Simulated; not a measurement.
A self-consistent single point of PbTe (I4mm, 2 atoms in the cell) with the unnamed code.

Computed with PBE, harder PAW files (source: dft) (plane waves; the unnamed code).

The change in words: lattice scaled by 0.98; basis.ecutwfc: 420 eV → 770 eV; hamiltonian.pseudopotentials: {kind: paw} (the program's default PAW files) → {kind: paw, source: dft}. Reference geometry:
```
CELL_PARAMETERS angstrom
      0.00000     3.22031     3.22031
      3.22031     0.00000     3.22031
      3.22031     3.22031     0.00000
ATOMIC_POSITIONS crystal
  Te 0.50776 0.50776 0.49224
  Pb 0.00000 0.00000 0.00000
```

Reference input (self-consistent single point, DFT, PBE, plane waves, default PAW files): basis.ecutwfc = 420 eV; kpoints.mp_grid.grid = 7 7 7; hamiltonian.xc = pbe; hamiltonian.pseudopotentials = {kind: paw} (the program's default PAW files); scf.occupations.method = fermi_dirac; scf.occupations.width = 0.05 eV. This run's input differs from it in these lines:

Unnamed-code input:
```diff
@@ -3,5 +3,5 @@
   lattice:
-    - [0.000000, 3.220310, 3.220310]
-    - [3.220310, 0.000000, 3.220310]
-    - [3.220310, 3.220310, 0.000000]
+    - [0.000000, 3.155904, 3.155904]
+    - [3.155904, 0.000000, 3.155904]
+    - [3.155904, 3.155904, 0.000000]
   atoms:
@@ -10,3 +10,3 @@
 basis:
-  ecutwfc: 420.0 eV
+  ecutwfc: 770.0 eV
 kpoints:
@@ -15,3 +15,3 @@
   xc: pbe
-  pseudopotentials: { kind: paw }
+  pseudopotentials: { kind: paw, source: dft }
 scf:
```

Output, abridged:

```
SCF iter   1: F=—  HF=-22276.574182 eV  |F-HF|=—  |Δ(HF+E_count)|=         —  Δρ=2.75e-2  dr2=1.24e0  ethr=3.10e-3  ⟨swp⟩=5.9  Hψ=4261  notcnv=0
all-band conjugate gradients solve this SCF's bands
preconditioner: auto → none
SCF iter   2: F=—  HF=-22276.177344 eV  |F-HF|=—  |Δ(HF+E_count)|=   3.97e-1  Δρ=1.03e-2  dr2=8.24e-2  ethr=3.10e-3  ⟨swp⟩=3.2  Hψ=1931  notcnv=0
SCF iter   3: F=—  HF=-22276.150348 eV  |F-HF|=—  |Δ(HF+E_count)|=   2.70e-2  Δρ=3.51e-3  dr2=6.32e-3  ethr=2.17e-4  ⟨swp⟩=3.4  Hψ=1933  notcnv=0
SCF iter   4: F=—  HF=-22276.152019 eV  |F-HF|=—  |Δ(HF+E_count)|=   1.67e-3  Δρ=5.79e-4  dr2=1.54e-4  ethr=1.66e-5  ⟨swp⟩=2.7  Hψ=1587  notcnv=0
SCF iter   5: F=—  HF=-22276.152089 eV  |F-HF|=—  |Δ(HF+E_count)|=   7.06e-5  Δρ=9.84e-5  dr2=7.96e-6  ethr=4.06e-7  ⟨swp⟩=2.7  Hψ=1733  notcnv=0
SCF iter   6: F=—  HF=-22276.152181 eV  |F-HF|=—  |Δ(HF+E_count)|=   9.16e-5  Δρ=2.47e-5  dr2=2.78e-7  ethr=2.10e-8  ⟨swp⟩=2.0  Hψ=1560  notcnv=0
SCF iter   7: F=-22276.152181 eV  HF=-22276.152181 eV  |F-HF|=1.93e-8  |Δ(HF+E_count)|=   1.49e-8  Δρ=7.37e-6  dr2=3.66e-8  ethr=2.63e-10  ⟨swp⟩=8.1  Hψ=5209  notcnv=0
SCF 1 converged in 7 iterations: F = -22276.152181 eV  dr2 = 3.66e-8
Free energy (F): -22276.152181 eV
Internal energy: -22276.152175 eV  (E = F + TS)
E sigma→0 (E₀):  -22276.152178 eV
Entropy (-TS):   -0.000006 eV (-0.003 meV/atom)
Fermi energy:    11.657218 eV
--- Forces (eV/Å), atoms counted from 1 ---
  atom   1  Te     0.00000000     0.00000000    -0.07043167
  atom   2  Pb    -0.00000000     0.00000000     0.07039999
--- Stress (GPa, compression-positive) ---
        6.067825       0.000000       0.000000
        0.000000       6.067825       0.000000
        0.000000       0.000000       6.192096
  P = ⅓ Tr σ = 6.1092 GPa (61.092 kbar)
  The stress holds the Pulay correction. Without it, at fixed plane waves, as pw.x and ABINIT print it: P = 6.1078 GPa
```

The run converged in 7 iterations. Against the reference run the pressure goes from 2.63 to 6.11 GPa, the largest force goes from 0.036 to 0.070 eV/Å and the gap on the mesh goes from 1.003 to 0.908 eV. The Γ-centred 7 × 7 × 7 mesh misses the L point, where PbTe has its band edges, so both values lie above the true gaps at this level.

The starting cell has typed, rounded lattice constants, without a prior relaxation at this level. Its lattice was rescaled by up to half a per cent. One atom was moved a little off its site on purpose. For this run, on top of that: lattice scaled by 0.98. Spin-orbit coupling is off. The unnamed code's pressure includes its estimate of the finite-basis (Pulay) stress.
